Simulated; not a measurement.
Amorphous Si26O36C8, 70 atoms at 2.15 g/cm³, one PBE-relaxed geometry, zone centre. Methods: PBE, scalar-relativistic without spin-orbit coupling; r2SCAN, scalar-relativistic without spin-orbit coupling; HSE06, scalar-relativistic without spin-orbit coupling. Plane waves to 420 eV (r2SCAN 500 eV); exact exchange is cut at the cell's faces. At PBE the levels at the empty edge of the gap are localised (band-tail or defect states), and the nearest spread-out levels lie 1.8 eV apart at the zone centre.

A CHGNet melt-quench gave the starting glass, which DFT then relaxed. O atoms were pushed apart under 1.9 Å during the dynamics, to hinder bonds among them. The hot cell started wider than the set density and was brought back towards it in steps. It is the lowest in DFT energy of 2 quenches. It is a model cell: composition and starting density were chosen by hand, and all elements were melted together. No dispersion term was used. Its density started from a set value of 2.15 and ended at 2.15 g/cm³. The quench (nominally 810 K/ps over its main leg) was far faster than any real one, so the model tends to hold more defects than a real film. A cell of this size samples the disorder only roughly. The volume was held where the preparation left it, at a PBE pressure of -2.9 GPa (tension). Stress components on the final sampling reach 4.4 GPa.

The relaxation ran on the zone centre alone. At PBE the level gap is 1.05 eV on a 2×2×2 Γ-centred mesh, and the spacing at the zone centre alone 1.18 eV.

Q: What zone-centre spacing does r2SCAN give, roughly?

A: 1.47 eV (+0.29 eV against PBE); its state has small opposed spin moments that cancel in total, while PBE was run without spin polarisation, so the shift is not purely the functional's.

Q: What zone-centre spacing does HSE06 give, roughly?

A: 2.22 eV (+1.05 eV against PBE). Spin was allowed, but the run ended without moments; whether a state with moments lies lower was not tested.

The highest filled and the lowest empty state spread over these numbers of atoms (participation numbers): PBE: 6.7 and 3.5; r2SCAN: 8.4 and 5.2; HSE06: 7.5 and 3.7.
